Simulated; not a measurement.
A structure of Bi2(Te,Se)3 alloy cell Bi4Se5Te (tetradymite start) off equilibrium:

```xyz
20
Lattice="8.4433 0.0000 0.0000 -4.2217 7.3121 0.0000 0.0000 -2.4374 9.7278" Properties=species:S:1:pos:R:3 pbc="T T T"
Bi     0.0000     2.4374     1.9456
Bi    -2.1108     6.0934     1.9456
Bi     4.2217     2.4374     1.9456
Bi     2.1108     6.0934     1.9456
Bi     0.0000     2.4374     7.7822
Bi     2.1108    -1.2187     7.7822
Bi     4.2217     2.4374     7.7822
Bi     6.3325    -1.2187     7.7822
Se     4.2217     4.8748     9.7278
Te     6.3325     3.6561     0.0000
Se     4.2217     0.0000     0.0000
Se     2.1108     3.6561     0.0000
Se     0.0000     0.0000     6.1577
Se    -2.1108     3.6561     6.1577
Te     4.2217     0.0000     6.1577
Se     2.1108     3.6561     6.1577
Se     0.0000     4.8748     3.5701
Se     2.1108     1.2187     3.5701
Se     4.2217     4.8748     3.5701
Se     6.3325     1.2187     3.5701
```

Calculation: PBE+D3(BJ) (plane waves to 420 eV, PAW). Scalar-relativistic, without spin–orbit coupling. Its k-point mesh 3×3×3, Fermi–Dirac width 0.01 eV.

Problem. What forces act on the atoms (eV/Å, in the order given), and what is the pressure?

Solution. 
```json
[
 {"atom": "Bi1", "Fx": "0.344", "Fy": "-0.271", "Fz": "0.502"},
 {"atom": "Bi2", "Fx": "-0.083", "Fy": "0.423", "Fz": "0.526"},
 {"atom": "Bi3", "Fx": "-0.348", "Fy": "-0.177", "Fz": "0.601"},
 {"atom": "Bi4", "Fx": "0.082", "Fy": "0.025", "Fz": "0.212"},
 {"atom": "Bi5", "Fx": "0.346", "Fy": "0.205", "Fz": "-0.608"},
 {"atom": "Bi6", "Fx": "-0.625", "Fy": "-0.366", "Fz": "0.220"},
 {"atom": "Bi7", "Fx": "-0.345", "Fy": "0.921", "Fz": "-0.097"},
 {"atom": "Bi8", "Fx": "0.622", "Fy": "-0.762", "Fz": "-0.095"},
 {"atom": "Se9", "Fx": "0.000", "Fy": "0.002", "Fz": "0.300"},
 {"atom": "Te10", "Fx": "0.018", "Fy": "0.006", "Fz": "0.042"},
 {"atom": "Se11", "Fx": "0.001", "Fy": "-0.012", "Fz": "0.020"},
 {"atom": "Se12", "Fx": "-0.012", "Fy": "0.005", "Fz": "0.034"},
 {"atom": "Se13", "Fx": "0.003", "Fy": "0.037", "Fz": "0.432"},
 {"atom": "Se14", "Fx": "0.033", "Fy": "-0.014", "Fz": "0.436"},
 {"atom": "Te15", "Fx": "-0.009", "Fy": "-0.001", "Fz": "-1.120"},
 {"atom": "Se16", "Fx": "-0.031", "Fy": "-0.016", "Fz": "0.343"},
 {"atom": "Se17", "Fx": "0.002", "Fy": "-0.034", "Fz": "-0.462"},
 {"atom": "Se18", "Fx": "-0.006", "Fy": "0.026", "Fz": "-0.362"},
 {"atom": "Se19", "Fx": "-0.003", "Fy": "-0.020", "Fz": "-0.457"},
 {"atom": "Se20", "Fx": "0.013", "Fy": "0.023", "Fz": "-0.466"}
]
```

Pressure: -1.42 GPa.
